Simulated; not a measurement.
The starting structures come from a database of crystals and need not be the phases stable at ambient conditions.

 Where the default PAW files enter, the runs use the earlier of the program's two default sets.

## Evanescent states of BaZnBO3F (P-6, not sure to be the ambient phase, 7 atoms a cell, 14.2 Å³ an atom, -5 GPa at this level) along the normal of (110)

Method: PBEsol (plane waves, PAW).

No gap correction and no spin-orbit coupling.

Energies count from the valence-band top; κ is the least over a 8×4 mesh across the current.

| E (eV) | κ (1/Å) | where |
|---|---|---|
| 0.09 | 0.171 | Γ |
| 0.26 | 0.272 | Γ |
| 0.42 | 0.316 | Γ |
| 0.59 | 0.330 | Γ |
| 0.77 | 0.341 | Γ |
| 0.94 | … | Γ |
| 1.10 | … | Γ |
| 1.27 | … | Γ |
| 1.45 | … | Γ |
| 1.61 | … | Γ |
| 1.78 | … | Γ |
| 1.96 | … | Γ |
| 2.12 | … | Γ |
| 2.29 | … | Γ |
| 2.46 | … | Γ |
| 2.63 | … | Γ |
| 2.81 | 0.270 | Γ |
| 2.98 | 0.242 | Γ |
| 3.15 | 0.205 | Γ |
| 3.31 | 0.155 | Γ |
| 3.48 | 0.066 | Γ |

Q: What belongs in the gaps?

A: 
- 0.94, κ (1/Å): 0.350
- 1.10, κ (1/Å): 0.355
- 1.27, κ (1/Å): 0.359
- 1.45, κ (1/Å): 0.359
- 1.61, κ (1/Å): 0.358
- 1.78, κ (1/Å): 0.354
- 1.96, κ (1/Å): 0.348
- 2.12, κ (1/Å): 0.339
- 2.29, κ (1/Å): 0.327
- 2.46, κ (1/Å): 0.312
- 2.63, κ (1/Å): 0.293
